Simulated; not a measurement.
As, element substitutions

Start from As in the A7 type structure (space group R-3m, No. 166; a = 3.7840 Å, c = 10.1065 Å (hexagonal axes); layered).

Each row replaces one element on all its sites; cell and atoms are relaxed.

All numbers come from PBE-D3(BJ) (PAW; 420 eV plane waves; spin-orbit coupling left out), earlier PAW set.

| variant | shortest interatomic distance | density | space group |
|---|---|---|---|
| base | 2.535 Å | 5.96 g/cm³ | R-3m (No. 166) |
| As → Ge | 2.677 Å | 6.29 g/cm³ | Pm-3m (No. 221) |
| As → Bi | 3.091 Å | 10.04 g/cm³ | R-3m (No. 166) |
| As → Pb | 3.503 Å | 11.32 g/cm³ | Fm-3m (No. 225) |

No phonon test of stability was made. As relaxed here, Ge is a hypothetical phase, not in the database extracts checked. The D3 term's C6 switches between coordination references near this geometry, which can add small steps to energies.
